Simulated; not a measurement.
The program is run on MgAl (R-3m, 2 atoms in the cell), and the run fails. The aim is a self-consistent single point with DFT, PBEsol, plane waves, default PAW files made with PBE.

This input was run:

Input:
```yaml
# MgAl
crystal:
  lattice:
    - [1.504127, 0.868408, 5.036237]
    - [-1.504127, 0.868408, 5.036237]
    - [0.000000, -1.736815, 5.036237]
  atoms:
    - { symbol: Mg, position: [0.500000, 0.500000, 0.500000] }
    - { symbol: Al, position: [0.000000, 0.000000, 0.000000] }
basis:
  ecutwfc: 50
kpoints:
  mp_grid: { grid: [13, 13, 13], shift: [0.5, 0.5, 0.5] }
hamiltonian:
  xc: pbesol
  pseudopotentials: { kind: paw }
scf:
  occupations: { method: cold, width: 0.1 }
output:
  forces: true
  eigenvalues: true
  stress: true
```

Output, abridged:

```
SCF iter   1: F=—  HF=-2101.169017 eV  |F-HF|=—  |Δ(HF+E_count)|=         —  Δρ=1.22e0  dr2=4.48e2  ethr=1.77e-3  ⟨swp⟩=1.0  Hψ=7334  notcnv=0
all-band conjugate gradients solve this SCF's bands
preconditioner: auto → LDOS
SCF iter   2: F=—  HF=-1694.316099 eV  |F-HF|=—  |Δ(HF+E_count)|=    4.07e2  S|Δr|=    0.00e0  Δρ=1.63e-1  dr2=1.91e1  ethr=1.77e-3  ⟨swp⟩=3.5  Hψ=9043  notcnv=0  defer=117
   [... lines left out ...]
SCF iter   7: F=—  HF=-1688.698257 eV  |F-HF|=—  |Δ(HF+E_count)|=   2.67e-3  S|Δr|=    0.00e0  Δρ=5.66e-5  dr2=2.18e-6  ethr=7.69e-10  ⟨swp⟩=6.9  Hψ=13990  notcnv=0
SCF iter   8: F=—  HF=-1688.698256 eV  |F-HF|=—  |Δ(HF+E_count)|=   6.22e-7  S|Δr|=    0.00e0  Δρ=1.53e-5  dr2=1.95e-7  ethr=1.09e-8  ⟨swp⟩=2.0  Hψ=2850  notcnv=0
SCF iter   9: F=-1688.698256 eV  HF=-1688.698256 eV  |F-HF|=2.93e-9  |Δ(HF+E_count)|=   5.41e-8  S|Δr|=    0.00e0  Δρ=3.24e-6  dr2=6.34e-9  ethr=7.69e-10  ⟨swp⟩=3.3  Hψ=6826  notcnv=0
Error: refused after 9 iterations: one_centre_occupation = 2.14e0 (threshold 2.00e0); read on the Mg atom at site 0 (counted from 0), in its partial waves of l = 1. The loop had accepted its state. The figure is how many electrons the atom's PAW partial-wave expansion lays in one spin orbital inside its sphere. Of a state that the partial waves describe, at an atom whose sphere does not reach far into another's, it is at most what a level can hold: about one, and more with the corrected tetrahedra; the threshold leaves room over one. Most likely the run has filled a ghost state, a level that the dataset's projectors bind and the atom lacks (a dataset that is sound under one [...]
```

**Question.** Find the mistake and give the fix.

**Answer.** The fault is this: a cutoff meant in Ry typed as a bare number, read as eV. A bare number is read in the key's own unit, and eV, Ry (13.6 eV) and Ha (27.2 eV) lie far apart, so the setting ends up far from the one that was meant. To fix it, convert the value to the unit that the key expects. The run ended without a result after 9 iterations.

An input that runs soundly differs in these lines (not the only fix; some lines may just follow from the change or write a value another way):
```diff
-basis:
-  ecutwfc: 50
```

With that input, the run converged in 6 iterations: free energy E − TS (on the zero of these files) -2436.5162 eV; Fermi level (on the code's own zero) 6.44 eV; pressure -1.68 GPa (DFT, PBEsol, plane waves, default PAW files made with PBE).

On the sound input: the starting cell comes from a database of computed structures (which also holds hypothetical and non-ambient phases and stackings), without a prior relaxation at this level. Its lattice was rescaled by a random factor within 2.5 % of one. The program's pressure includes its estimate of the finite-basis (Pulay) stress.
